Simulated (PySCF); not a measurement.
PySCF 2.14.0, HF/def2-svp, df: Ge(Cl)(NCO)3 (O=C=[N][Ge]([Cl])([N]=C=O)[N]=C=O), 11 atoms. The geometry is a generated start, not checked to be a minimum at this level.

```
Item                          Result
-------------------  ---------------
task                          energy
method                            hf
basis                       def2-svp
two-electron scheme  density fitting
mol.max_memory               3000 MB
mf.max_cycle                     100
mf.init_guess        minao (default)
mf.DIIS              CDIIS (default)
mf.diis_space            8 (default)
mf.conv_tol          1e-09 (default)
basis functions                  176
```

```xyz
11

O      3.1546    -2.0983    -0.8270
C      2.3086    -1.5090    -0.3179
N      1.4359    -0.9281     0.2500
Ge     0.1340     0.1539     0.8007
Cl     0.3683     0.6381     2.7787
N     -1.4149    -0.7003     0.5552
C     -2.3510    -1.2354     0.0434
O     -3.2800    -1.7654    -0.3786
N      0.1854     1.6025    -0.2443
C     -0.1466     2.4885    -0.9723
O     -0.3944     3.3534    -1.6879
```

One run each on 2 threads, 1 BLAS thread. Values of level_shift (Hartree) tried: 0 (default), 0.1, 0.3, 1.

How does the count of Fock builds change with level_shift (Hartree), and where is it least?

Fewest Fock builds, within one of each other: 0 (default) with 14, 0.1 with 14. The count rises to 22 at 1. All converge to one solution.

```
level_shift (Hartree)  Fock builds            end
---------------------  -----------  -------------
0 (default)                     14  same solution
0.1                             14  same solution
0.3                             16  same solution
1                               22  same solution
```
